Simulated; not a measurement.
Output of an unnamed-code run (abridged):

```
WARN dft: RAYON_NUM_THREADS=1 ignored (pool sized by the plan → 1); use --threads N
Pseudopotentials: kind: paw
Pseudopotential: Fe, paw, valence charge 16
Pseudopotential: Ni, paw, valence charge 18
Pseudopotential: Pt, paw, valence charge 18
Crystal: 8 atoms, lattice volume = 294.252 Å³
Basis set: ecut = 420 eV, 5779 PW (Γ)
Bands: 89, of which v1, the nominal top of the filled ones, is band 71 counted from 1 (70 counted from 0)
Symmetry: 8 space group operations
Space group: P4mm (ITA 99), of the structure as read, at distance tolerance 6.7e-5 Å
Magnetic group: BNS 99.163 (UNI 823), of the structure as read, at distance tolerance 6.7e-5 Å
k-points: 6 of 25
PAW frozen core: Fe, regenerated for the run's functional, and the local potential with it
PAW frozen core: Ni, regenerated for the run's functional, and the local potential with it
PAW frozen core: Pt, regenerated for the run's functional, and the local potential with it
Initial density: superposition of atomic densities (neutral atoms: chi_scale 0, normalization atom)
Starting moments: Σ|m| = 6 μB on 2 of 8 sites
Initial wavefunctions: pseudopotential atomic-orbital guess
Eigensolver: davidson
Functional: x = slater, c = lda
SCF iter   1: F=—  HF=-83660.192342 eV  |F-HF|=—  |Δ(HF+E_count)|=         —  Δρ=6.10e-2 (↑4.05e-2 ↓6.10e-2)  dr2=1.86e1  dr2_m=4.01e0  M=4.160 μB ∫|m|=4.400 μB  β_m=0.30  ethr=3.10e-3  ⟨swp⟩=7.4  Hψ=4600  notcnv=0  defer=25
Mixer restart at iter 1: flushing history
all-band conjugate gradients solve this SCF's bands
preconditioner: auto → LDOS
spin=Collinear: LDOS preconditioning applied to the charge; magnetization (m = ρ↑ − ρ↓) channel mixes plain (no charge-response kernel on spin).
SCF iter   2: F=—  HF=-83658.201244 eV  |F-HF|=—  |Δ(HF+E_count)|=    1.99e0  Δρ=3.77e-2 (↑1.86e-2 ↓3.77e-2)  dr2=5.33e0  dr2_m=1.41e0  M=4.585 μB ∫|m|=4.811 μB  β_m=0.44  ethr=3.10e-3  ⟨swp⟩=2.0  Hψ=1786  notcnv=0  defer=115
   [... lines left out ...]
iter 26 met the thresholds in force, and the SCF goes on: an eigenvalue changes by 2.76 meV, over its tolerance of 1.00 meV (output.eigenvalues, Limitations)
SCF iter  26: F=-83658.934935 eV  HF=-83658.934935 eV  |F-HF|=1.57e-9  |Δ(HF+E_count)|=  2.91e-11  Δρ=4.93e-7 (↑1.34e-7 ↓4.93e-7)  dr2=1.81e-9  dr2_m=1.12e-10  M=5.377 μB ∫|m|=5.576 μB  β_m=1.00  ethr=1.45e-12  ⟨swp⟩=1.2  Hψ=2217  notcnv=0  κ⁻¹=2.1e-4(r=4)
iter 27 met the thresholds in force, and the SCF goes on: an eigenvalue changes by 2.69 meV, over its tolerance of 1.00 meV (output.eigenvalues, Limitations)
SCF iter  27: F=-83658.934935 eV  HF=-83658.934935 eV  |F-HF|=6.40e-10  |Δ(HF+E_count)|=  5.82e-11  Δρ=2.89e-7 (↑6.17e-8 ↓2.89e-7)  dr2=7.91e-10  dr2_m=3.80e-11  M=5.377 μB ∫|m|=5.576 μB  β_m=1.00  ethr=1.28e-12  ⟨swp⟩=1.3  Hψ=2323  notcnv=0  κ⁻¹=9.8e-5(r=5)
SCF iter  28: F=-83658.934935 eV  HF=-83658.934935 eV  |F-HF|=1.31e-10  |Δ(HF+E_count)|=  7.28e-11  Δρ=5.67e-8 (↑2.04e-8 ↓5.67e-8)  dr2=3.42e-11  dr2_m=1.12e-12  M=5.377 μB ∫|m|=5.576 μB  ethr=1.00e-12  ⟨swp⟩=1.1  Hψ=2478  notcnv=0
SCF 1 converged in 28 iterations: F = -83658.934935 eV  dr2 = 3.42e-11
this state was not tested for a lower state beside it, because too few of the mixer's solves of this state at the end of the SCF gave a reading for the test …
SCF converged after 28 iterations
an eigenvalue changed by more than its tolerance at an iteration that met the thresholds in force, so the SCF went on 6 times, its first undamped step at …
Magnetization: 5.3770 μB (73.6885 up, 68.3115 down)
Absolute magnetization: 5.5771 μB (∫|ρ↑−ρ↓|, with the PAW one-centre terms)
Spin contamination: 0.2036 ħ² per cell (⟨S²⟩ above its minimum at these occupations)
Per-site moments (μB) at R_I (Å): [(3.2411562950859025, 1.1195921153355266), (0.7177463609143591, 1.125180950167903), (0.26145567662389535, 1.1195921153355266), (0.22631829303572984, 1.125180950167903), (0.17493524839772004, 1.125180950167903), [...]
Free energy (F): -83658.934935 eV
Harris-Foulkes:  -83658.934935 eV  (|F-HF|=1.31e-10)
Internal energy: -83658.862180 eV  (E = F + TS)
E sigma→0 (E₀):  -83658.898557 eV
Entropy (-TS):   -0.072755 eV (-9.094 meV/atom)
Fermi energy:    4.942127 eV
--- Per-component energies (eV) ---
  E_band       = -3673.825866
  E_kinetic    = 4447.053160
  E_local      = -170266.145907  (includes V_loc(G=0)·N_el)
  E_nonlocal   = 2115.687941
  E_hartree    = 82349.551112
  E_xc         = -1753.450015
  E_vxc        = -2063.636542  (∫ρ·V_xc dr)
  E_paw        = -57941.670998  (= ΣΔE_a)
  E_vpaw       = -2605.888747  (= ΣTr[D̂ρ^β])
  E_aug_tail   = 0.002318  (compensation charges beyond the density's cutoff)
  E_ewald      = 57386.491336
  E_core_change = 3.618873  (= ΣΔE_core)
  E_smearing   = -0.072755  (= −TS)
  E_closure    = 0.000000  (closes the sum)
  Σ components = -83658.934935   (vs F -83658.934935, Δ=0.00e0)
--- Forces (eV/Å), atoms counted from 1 ---
  atom   1  Fe     0.00000000     0.00000000    -0.64656295
  atom   2  Ni     0.00000000     0.00000000    -0.42677390
   [... lines left out ...]
  max |Σ_I F_I| component: 4.62e-4 eV/Å
--- Stress (GPa, compression-positive) ---
       -7.735775       0.000000      -0.000000
        0.000000      -7.735775       0.000000
       -0.000000       0.000000      -4.382714
  P = ⅓ Tr σ = -6.6181 GPa (-66.181 kbar)
  The stress holds the Pulay correction. Without it, at fixed plane waves, as pw.x and ABINIT print it: P = -6.6398 GPa
--- Band table (eV; the first three rows and the last of 12) ---
  k-point 0 ↑: bands = ["-97.5631", "-93.8459", "-93.7841", "-93.7576", "-93.0708", "-93.0429", "-93.0132", "-83.4852", "-58.3899", "-58.3804", "-58.3804", "-50.0410", "-49.8301", "-49.8301", "-48.1078", "-48.0757", "-48.0757", "-47.8989", [...]
  k-point 1 ↑: bands = ["-97.5631", "-93.8455", "-93.7818", "-93.7603", "-93.0681", "-93.0455", "-93.0132", "-83.4852", "-58.3899", "-58.3805", "-58.3804", "-50.0410", "-49.8299", "-49.8294", "-48.1169", "-48.0550", "-48.0446", "-47.9266", [...]
  k-point 2 ↑: bands = ["-97.5631", "-93.8449", "-93.7754", "-93.7671", "-93.0611", "-93.0525", "-93.0132", "-83.4852", "-58.3899", "-58.3806", "-58.3803", "-50.0411", "-49.8296", "-49.8283", "-48.1203", "-48.0130", "-47.9984", "-47.9434", [...]
  k-point 5 ↓: bands = ["-96.7236", "-93.7184", "-93.6143", "-93.6117", "-92.9646", "-92.9619", "-92.8625", "-79.9562", "-57.5838", "-57.5647", "-57.5646", "-48.0430", "-47.8547", "-47.8233", "-47.8232", "-47.8006", "-47.6699", "-47.6674", [...]
```

The structure:

```
CELL_PARAMETERS angstrom
      3.85833     0.00000     0.00000
      0.00000     3.85833     0.00000
      0.00000     0.00000    19.76610
ATOMIC_POSITIONS crystal
  Fe 0.00000 0.00000 0.64586
  Ni 0.00000 0.00000 0.45170
  Pt 0.50000 0.50000 0.64586
  Pt 0.50000 0.50000 0.45170
  Pt 0.50000 0.00000 0.35414
  Pt 0.50000 0.00000 0.54927
  Pt 0.00000 0.50000 0.35414
  Pt 0.00000 0.50000 0.54927
```
Moments meant for the start (each program seeds them in its own way; μB, in the order of the atoms Fe Ni Pt Pt Pt Pt Pt Pt): 4.0 2.0 0.0 0.0 0.0 0.0 0.0 0.0.

**Question.** Write an input that gives this output.

**Answer.** Other spellings and defaults could give the same log, and not every line can be read from it. The input that was run (DFT, LDA (PW92), plane waves, default PAW files made with PBE):

Unnamed-code input:
```yaml
crystal:
  lattice:
    - [3.858331, 0.000000, 0.000000]
    - [0.000000, 3.858331, 0.000000]
    - [0.000000, 0.000000, 19.766104]
  atoms:
    - { symbol: Fe, position: [0.000000, 0.000000, 0.645858], spin: 4.0 }
    - { symbol: Ni, position: [0.000000, 0.000000, 0.451703], spin: 2.0 }
    - { symbol: Pt, position: [0.500000, 0.500000, 0.645858] }
    - { symbol: Pt, position: [0.500000, 0.500000, 0.451703] }
    - { symbol: Pt, position: [0.500000, 0.000000, 0.354142] }
    - { symbol: Pt, position: [0.500000, 0.000000, 0.549269] }
    - { symbol: Pt, position: [0.000000, 0.500000, 0.354142] }
    - { symbol: Pt, position: [0.000000, 0.500000, 0.549269] }
basis:
  ecutwfc: 420.0
kpoints:
  mp_grid: { grid: [5, 5, 1] }
hamiltonian:
  xc: lda
  pseudopotentials: { kind: paw }
magnetization:
  spin_polarized: true
scf:
  occupations: { method: gaussian, width: 0.1 }
output:
  forces: true
  eigenvalues: true
  stress: true
```

The starting cell comes from a database of computed structures (which also holds hypothetical and non-ambient phases and stackings), without a prior relaxation at this level. The slab is cut from that crystal, and its faces are unrelaxed. Its lattice was rescaled by up to half a per cent. Spin-orbit coupling is off. The magnetic order is the one reached from the typed start; others were not searched systematically. The two faces of this cut differ, and no dipole correction was used.

The unnamed code is a program for electronic structure.
